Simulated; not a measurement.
S on the 1x1 (111) surface of fcc Pd, one in a 1x1 cell, energies for each (6.7 Å²). Energies are against ⅛ S8(g), without zero-point or thermal terms; each row is named by its start.

The numbers are results of PBE (plane waves to 420 eV, PAW), not measurements.

### Question
Which site binds most strongly?
A) top Pd
B) hollow Pd-Pd-Pd over Pd at depth 4.5 Å
C) hollow Pd-Pd-Pd over Pd at depth 2.3 Å

### Answer
B, hollow Pd-Pd-Pd over Pd at depth 4.5 Å. Adsorption energies: hollow Pd-Pd-Pd over Pd at depth 4.5 Å -0.12 eV; top Pd -0.09 eV; hollow Pd-Pd-Pd over Pd at depth 2.3 Å -0.04 eV.
